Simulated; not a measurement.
Start from BN in the zinc blende structure (space group F-43m, No. 216).

```cif
data_B4N4
_chemical_formula_sum 'N4 B4'
_space_group_name_H-M_alt 'F-43m'
_space_group_IT_number 216
_space_group_name_Hall 'F -4 2 3'
_cell_length_a 3.60512
_cell_length_b 3.60512
_cell_length_c 3.60512
_cell_angle_alpha 90.000
_cell_angle_beta 90.000
_cell_angle_gamma 90.000
loop_
_atom_site_label
_atom_site_type_symbol
_atom_site_symmetry_multiplicity
_atom_site_Wyckoff_symbol
_atom_site_fract_x
_atom_site_fract_y
_atom_site_fract_z
_atom_site_occupancy
N1 N 4 c 0.25000 0.25000 0.25000 1
B1 B 4 a 0.00000 0.00000 0.00000 1
```
(The calculation used a cell of 2 atoms; values per cell refer to that cell.)

Levels (PAW, earlier PAW set): PBEsol (420 eV, without spin-orbit coupling); HSE06+SOC (420 eV, spin-orbit coupling included).

Its gap is 4.29 eV with PBEsol and 5.79 eV with HSE06+SOC.

Now apply this change: Bi takes the place of N on all its sites; the structure is relaxed again.

With PBEsol the gap becomes 0.43 eV.

Problem. If the HSE06+SOC correction stayed the same, what would the HSE06+SOC gap be, and what does the HSE06+SOC run give?

Solution. A rigid correction of +1.50 eV gives 1.93 eV. The HSE06+SOC run gives 0.75 eV, so the correction itself changes by -1.18 eV.

Single points use the geometry relaxed with PBEsol. HSE06 was sampled on its mesh, a few special points and the semilocal edge points, so its gap is an upper bound. Differences between runs with and without spin-orbit coupling are approximate. Spin-orbit coupling, missing from the scalar runs, can matter with Bi. Stability against distortions was not tested. As relaxed here, BiB is a hypothetical phase, not in the database extracts checked.
